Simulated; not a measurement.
## Thermal expansion of CsCl type InPd

Method: quasi-harmonic approximation, PBEsol density-functional theory (plane waves, PAW); phonon mesh 3×3×3, k mesh 12×12×12. The cell is a database entry relaxed within its symmetry; it need not be the phase found at ambient conditions. The run noted for some of its cells that some bands missed the eigensolver's tolerance.

| T (K) | α_L (10⁻⁶/K) | C_P (J/mol/K) | bulk modulus B_T (GPa) | γ |
|---|---|---|---|---|
| 100 | 17.7 | 42.1 | 130 | 3.47 |
| 200 | 21.4 | 50.0 | 124 | 3.48 |
| 300 | 23.1 | 53.0 | 119 | 3.52 |
| 400 | 24.2 | 55.2 | 115 | 3.55 |
| 500 | 25.3 | 57.2 | 111 | 3.57 |
| 600 | 26.5 | 59.4 | 106 | 3.58 |
| 700 | 28.5 | 61.9 | 99.0 | 3.60 |
| 800 | 32.2 | 65.6 | 88.1 | 3.64 |

```json
{
  "conventional lattice constants at 300 K": "a = 3.268 Å",
  "entropy at 300 K": "94.6 J/(mol K)",
  "adiabatic bulk modulus at 300 K": "128 GPa",
  "bulk_modulus_without_vibrations": "138 GPa",
  "zero_point_volume_expansion": "0.41 %"
}
```

The crystal is held in this phase throughout; melting and phase transitions are not modelled.

The program is an electronic-structure code.
